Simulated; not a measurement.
Input and output of a relaxation of the atoms for ZrIr3 (P4mm, 4 atoms in the cell).

Computed with LDA (PW92), default PAW files made with PBE (plane waves).

The change in words: one atom moved by 0.15 angstrom; relax: default → atoms; relax.f_tol: default → 0.02 eV/Å. Reference geometry:
```xyz
4
Lattice="3.9716 0.0000 0.0000 0.0000 3.9716 0.0000 0.0000 0.0000 3.9716" Properties=species:S:1:pos:R:3 pbc="T T T"
Zr     0.0000     0.0000     0.0000
Ir     1.9858     1.9858     0.0000
Ir     0.0000     1.9858     1.9858
Ir     1.9858     0.0000     1.9858
```

Reference input (self-consistent single point, DFT, LDA (PW92), plane waves, default PAW files made with PBE): basis.ecutwfc = 30.9 Ry; kpoints.mp_grid.grid = 8 8 8; hamiltonian.xc = lda; hamiltonian.pseudopotentials = {kind: paw} (the program's default PAW files); scf.occupations.method = fermi_dirac; scf.occupations.width = 0.0073 Ry. This run's input differs from it in these lines:

```diff
@@ -7,3 +7,3 @@
   atoms:
-    - { symbol: Zr, position: [0.000000, 0.000000, 0.000000] }
+    - { symbol: Zr, position: [0.000000, 0.000000, 0.037769] }
     - { symbol: Ir, position: [0.500000, 0.500000, 0.000000] }
@@ -24,2 +24,4 @@
     width: 0.0073 Ry
+relax:
+  f_tol: 0.02
 output:
```

Log, with long lists cut:

```
   [... SCF lines of the steps left out ...]
relax step   1: F+E_penalty+E_count = -39070.48210687 eV  Δ(F+E_penalty+E_count) = +0.000e0 eV  max|allowed force component| = 1.511e0 eV/Å  Δτ_max = 0.0000 Å  (6 SCF iters, dr2 threshold 1.00e-5 eV, accepted)
relax step   2: F+E_penalty+E_count = -39070.55906214 eV  Δ(F+E_penalty+E_count) = -7.696e-2 eV  max|allowed force component| = 8.276e-1 eV/Å  Δτ_max = 0.1757 Å  (6 SCF iters, dr2 threshold 1.00e-4 eV, accepted)
relax step   3: F+E_penalty+E_count = -39070.59363426 eV  Δ(F+E_penalty+E_count) = -3.457e-2 eV  max|allowed force component| = 3.010e-3 eV/Å  Δτ_max = 0.0629 Å  (6 SCF iters, dr2 threshold 4.28e-5 eV, accepted)
relax step   4: F+E_penalty+E_count = -39070.59363426 eV  Δ(F+E_penalty+E_count) = -1.353e-9 eV  max|allowed force component| = 2.995e-3 eV/Å  Δτ_max = 0.0000 Å  (6 SCF iters, accepted)
the relaxation is at rest under the 8 symmetry operations that the run kept from its start: a minimum is not shown …
Stability not checked: this state was not tested for a lower state beside it, because too few of the mixer's solves of this state at the end of the SCF gave a …
Free energy (F): -39070.593634 eV
Internal energy: -39070.499232 eV  (E = F + TS)
E sigma→0 (E₀):  -39070.546433 eV
Entropy (-TS):   -0.094402 eV (-23.601 meV/atom)
Fermi energy:    21.690219 eV
--- Forces (eV/Å), atoms counted from 1 ---
  atom   1  Zr     0.00000000     0.00000000     0.00299551
   [... lines left out ...]
  F+E_penalty+E_count = -39070.59363426 eV   max|allowed force component| = 2.995e-3 eV/Å
  atoms:
    - { symbol: Zr, position: [-4.697763859545168e-35, 0.0, 0.009381742473400392] }
    - { symbol: Ir, position: [0.5, 0.5, 0.009471246439665385] }
    - { symbol: Ir, position: [2.576193084266705e-35, 0.5, 0.5094580055434672] }
    - { symbol: Ir, position: [0.5, 0.0, 0.5094580055434672] }
```

The run converged.  The full log also holds: “iter 4 did not close the SCF: its close was put off for the readings that it lacked (scf_convergence_deferred on its scf_iter line)”. The full log also holds: “iter 5 did not close the SCF: its close was put off for the readings that it lacked (scf_convergence_deferred on its scf_iter line)”.

Summary of the result:
- Free energy E − TS (on the zero of these files): -39070.5936 eV
- Fermi level (on the code's own zero): 21.69 eV
- Pressure: -12.82 GPa
- Largest force (vector length): 0.003 eV/Å
- Relaxation steps: 4

The starting cell comes from a database of computed structures (which also holds hypothetical and non-ambient phases and stackings), without a prior relaxation at this level. Its lattice was rescaled by up to half a per cent. For this run, on top of that: one atom moved by 0.15 angstrom. Spin polarisation is off. The relaxation keeps the symmetry of its start, so its end need not be a minimum. The program's pressure includes its estimate of the finite-basis (Pulay) stress.

Cost on one core of a shared machine: roughly 60 s.

Keys are those of the program.
